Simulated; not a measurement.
Consider this model of liquid or glassy (it is in mid-quench) Hf₁₀Si₁₀O₄₀. The frame is taken from the quench, at a set temperature of 2392 K (mean kinetic temperature of the ramp that ends there 2435 K), run with the CHGNet potential and a short-range wall. O atoms were pushed apart under 1.9 Å during the dynamics, to hinder bonds among them. The volume is set by the preparation, not predicted. It is a model cell: composition and starting density were chosen by hand, and all elements were melted together. The stretch lasted under a few ps.

```yaml
crystal:
  lattice:
    - [9.40660, 0.00000, 0.00000]
    - [0.00000, 9.40660, 0.00000]
    - [0.00000, 0.00000, 9.40660]
  atoms:
    - { symbol: Hf, position: [0.86646, 0.61180, 0.94826] }
    - { symbol: Hf, position: [0.91816, 0.33944, 0.34598] }
    - { symbol: Hf, position: [0.62377, 0.85390, 0.06606] }
    - { symbol: Hf, position: [0.92180, 0.59382, 0.60240] }
    - { symbol: Hf, position: [0.30970, 0.85215, 0.30612] }
    - { symbol: Hf, position: [0.23019, 0.82545, 0.67636] }
    - { symbol: Hf, position: [0.88651, 0.27575, 0.72832] }
    - { symbol: Hf, position: [0.25479, 0.34813, 0.64161] }
    - { symbol: Hf, position: [0.46677, 0.38021, 0.03098] }
    - { symbol: Hf, position: [0.45097, 0.15007, 0.38213] }
    - { symbol: Si, position: [0.48665, 0.51888, 0.40932] }
    - { symbol: Si, position: [0.77657, 0.86017, 0.75221] }
    - { symbol: Si, position: [0.19602, 0.61685, 0.08768] }
    - { symbol: Si, position: [0.10824, 0.15036, 0.26626] }
    - { symbol: Si, position: [0.20647, 0.11078, 0.89847] }
    - { symbol: Si, position: [0.68599, 0.94966, 0.42838] }
    - { symbol: Si, position: [0.72169, 0.18995, 0.05266] }
    - { symbol: Si, position: [0.94827, 0.97352, 0.06014] }
    - { symbol: Si, position: [0.73618, 0.65601, 0.30423] }
    - { symbol: Si, position: [0.39305, 0.60532, 0.84646] }
    - { symbol: O, position: [0.24600, 0.70856, 0.95117] }
    - { symbol: O, position: [0.98471, 0.04708, 0.23375] }
    - { symbol: O, position: [0.41839, 0.63879, 0.30864] }
    - { symbol: O, position: [0.81056, 0.69826, 0.76362] }
    - { symbol: O, position: [0.07249, 0.45421, 0.59554] }
    - { symbol: O, position: [0.11306, 0.22067, 0.77071] }
    - { symbol: O, position: [0.38364, 0.45399, 0.53524] }
    - { symbol: O, position: [0.50078, 0.94821, 0.40609] }
    - { symbol: O, position: [0.73467, 0.88106, 0.57296] }
    - { symbol: O, position: [0.53588, 0.16777, 0.08495] }
    - { symbol: O, position: [0.06651, 0.34256, 0.20506] }
    - { symbol: O, position: [0.05639, 0.19625, 0.43300] }
    - { symbol: O, position: [0.34139, 0.43012, 0.81658] }
    - { symbol: O, position: [0.25173, 0.05787, 0.25504] }
    - { symbol: O, position: [0.72884, 0.83854, 0.29471] }
    - { symbol: O, position: [0.88364, 0.59532, 0.36467] }
    - { symbol: O, position: [0.17771, 0.86221, 0.46010] }
    - { symbol: O, position: [0.34912, 0.18852, 0.53246] }
    - { symbol: O, position: [0.30255, 0.48758, 0.10314] }
    - { symbol: O, position: [0.22341, 0.95979, 0.82308] }
    - { symbol: O, position: [0.17383, 0.71861, 0.21030] }
    - { symbol: O, position: [0.76853, 0.24851, 0.89395] }
    - { symbol: O, position: [0.07930, 0.09237, 0.01004] }
    - { symbol: O, position: [0.66062, 0.11456, 0.37422] }
    - { symbol: O, position: [0.93075, 0.81855, 0.02527] }
    - { symbol: O, position: [0.06993, 0.71039, 0.65479] }
    - { symbol: O, position: [0.31278, 0.20639, 0.98979] }
    - { symbol: O, position: [0.40064, 0.67401, 0.68627] }
    - { symbol: O, position: [0.04096, 0.55736, 0.04479] }
    - { symbol: O, position: [0.45137, 0.87762, 0.12844] }
    - { symbol: O, position: [0.50780, 0.39326, 0.29072] }
    - { symbol: O, position: [0.71176, 0.63194, 0.12290] }
    - { symbol: O, position: [0.65562, 0.59926, 0.43481] }
    - { symbol: O, position: [0.90802, 0.97972, 0.80738] }
    - { symbol: O, position: [0.79662, 0.03450, 0.04340] }
    - { symbol: O, position: [0.90809, 0.48801, 0.80382] }
    - { symbol: O, position: [0.78437, 0.29675, 0.17420] }
    - { symbol: O, position: [0.64026, 0.87817, 0.86059] }
    - { symbol: O, position: [0.82719, 0.37809, 0.54094] }
    - { symbol: O, position: [0.53380, 0.55450, 0.92793] }
```

Computed with PBE, scalar-relativistic without spin-orbit coupling (plane waves to 420 eV, PAW). Sampling: the zone centre alone; Fermi-Dirac width 0.1 eV; no spin polarisation.

Question: What static pressure (without the ions' kinetic part) does the frame have on this sampling and cutoff?

Answer: 4.88 GPa

Question: Give the forces on the atoms.

Answer: 
```json
[
 {"atom": "Hf1", "Fx": "1.45", "Fy": "1.55", "Fz": "7.22"},
 {"atom": "Hf2", "Fx": "-1.33", "Fy": "1.13", "Fz": "-1.24"},
 {"atom": "Hf3", "Fx": "4.22", "Fy": "-0.51", "Fz": "-0.09"},
 {"atom": "Hf4", "Fx": "-1.44", "Fy": "-2.35", "Fz": "-2.62"},
 {"atom": "Hf5", "Fx": "-0.05", "Fy": "-4.04", "Fz": "-0.82"},
 {"atom": "Hf6", "Fx": "0.93", "Fy": "-1.47", "Fz": "-3.63"},
 {"atom": "Hf7", "Fx": "3.77", "Fy": "0.60", "Fz": "-0.17"},
 {"atom": "Hf8", "Fx": "-3.26", "Fy": "-0.23", "Fz": "1.02"},
 {"atom": "Hf9", "Fx": "-4.52", "Fy": "-2.03", "Fz": "2.21"},
 {"atom": "Hf10", "Fx": "1.67", "Fy": "1.90", "Fz": "-7.26"},
 {"atom": "Si11", "Fx": "-0.88", "Fy": "1.19", "Fz": "-1.96"},
 {"atom": "Si12", "Fx": "1.21", "Fy": "6.92", "Fz": "0.57"},
 {"atom": "Si13", "Fx": "-1.12", "Fy": "-1.98", "Fz": "-1.75"},
 {"atom": "Si14", "Fx": "0.27", "Fy": "3.52", "Fz": "0.44"},
 {"atom": "Si15", "Fx": "-1.89", "Fy": "2.81", "Fz": "0.16"},
 {"atom": "Si16", "Fx": "-3.45", "Fy": "0.76", "Fz": "-2.48"},
 {"atom": "Si17", "Fx": "-1.59", "Fy": "1.21", "Fz": "1.89"},
 {"atom": "Si18", "Fx": "6.20", "Fy": "4.94", "Fz": "1.29"},
 {"atom": "Si19", "Fx": "2.15", "Fy": "1.20", "Fz": "-3.49"},
 {"atom": "Si20", "Fx": "-3.19", "Fy": "-0.34", "Fz": "-1.12"},
 {"atom": "O21", "Fx": "4.00", "Fy": "-1.11", "Fz": "-4.37"},
 {"atom": "O22", "Fx": "-3.83", "Fy": "-3.91", "Fz": "-1.83"},
 {"atom": "O23", "Fx": "-0.25", "Fy": "2.43", "Fz": "1.43"},
 {"atom": "O24", "Fx": "-0.77", "Fy": "-0.10", "Fz": "-1.57"},
 {"atom": "O25", "Fx": "1.64", "Fy": "-1.61", "Fz": "-0.53"},
 {"atom": "O26", "Fx": "-0.24", "Fy": "-0.37", "Fz": "0.02"},
 {"atom": "O27", "Fx": "3.01", "Fy": "2.08", "Fz": "-2.31"},
 {"atom": "O28", "Fx": "-1.09", "Fy": "-2.99", "Fz": "1.58"},
 {"atom": "O29", "Fx": "0.85", "Fy": "-0.03", "Fz": "1.90"},
 {"atom": "O30", "Fx": "5.00", "Fy": "0.95", "Fz": "-0.73"},
 {"atom": "O31", "Fx": "1.85", "Fy": "-3.46", "Fz": "1.04"},
 {"atom": "O32", "Fx": "-0.02", "Fy": "0.26", "Fz": "-0.07"},
 {"atom": "O33", "Fx": "0.40", "Fy": "1.17", "Fz": "0.99"},
 {"atom": "O34", "Fx": "2.71", "Fy": "1.73", "Fz": "0.80"},
 {"atom": "O35", "Fx": "0.17", "Fy": "-0.06", "Fz": "0.09"},
 {"atom": "O36", "Fx": "2.80", "Fy": "-0.77", "Fz": "-0.10"},
 {"atom": "O37", "Fx": "1.56", "Fy": "0.60", "Fz": "3.24"},
 {"atom": "O38", "Fx": "-2.07", "Fy": "-0.20", "Fz": "4.74"},
 {"atom": "O39", "Fx": "2.22", "Fy": "-1.92", "Fz": "-0.30"},
 {"atom": "O40", "Fx": "1.28", "Fy": "1.37", "Fz": "0.24"},
 {"atom": "O41", "Fx": "-0.19", "Fy": "3.39", "Fz": "3.11"},
 {"atom": "O42", "Fx": "-1.55", "Fy": "0.68", "Fz": "-0.11"},
 {"atom": "O43", "Fx": "-2.31", "Fy": "-1.97", "Fz": "1.03"},
 {"atom": "O44", "Fx": "4.15", "Fy": "0.55", "Fz": "1.59"},
 {"atom": "O45", "Fx": "-0.75", "Fy": "-4.85", "Fz": "-0.47"},
 {"atom": "O46", "Fx": "0.33", "Fy": "1.22", "Fz": "1.49"},
 {"atom": "O47", "Fx": "0.63", "Fy": "0.63", "Fz": "-1.63"},
 {"atom": "O48", "Fx": "-1.13", "Fy": "2.12", "Fz": "1.84"},
 {"atom": "O49", "Fx": "-2.17", "Fy": "-0.28", "Fz": "-1.15"},
 {"atom": "O50", "Fx": "-3.11", "Fy": "0.47", "Fz": "0.44"},
 {"atom": "O51", "Fx": "0.24", "Fy": "-2.78", "Fz": "0.04"},
 {"atom": "O52", "Fx": "0.01", "Fy": "0.82", "Fz": "1.35"},
 {"atom": "O53", "Fx": "-4.92", "Fy": "-2.10", "Fz": "3.32"},
 {"atom": "O54", "Fx": "-2.73", "Fy": "-1.26", "Fz": "-3.02"},
 {"atom": "O55", "Fx": "-5.35", "Fy": "0.83", "Fz": "1.18"},
 {"atom": "O56", "Fx": "0.33", "Fy": "-5.55", "Fz": "-3.03"},
 {"atom": "O57", "Fx": "-0.14", "Fy": "-0.06", "Fz": "-0.34"},
 {"atom": "O58", "Fx": "-0.58", "Fy": "-0.34", "Fz": "-0.95"},
 {"atom": "O59", "Fx": "-0.99", "Fy": "-1.55", "Fz": "2.56"},
 {"atom": "O60", "Fx": "1.84", "Fy": "1.24", "Fz": "0.31"}
]
```
(forces in eV/Å)
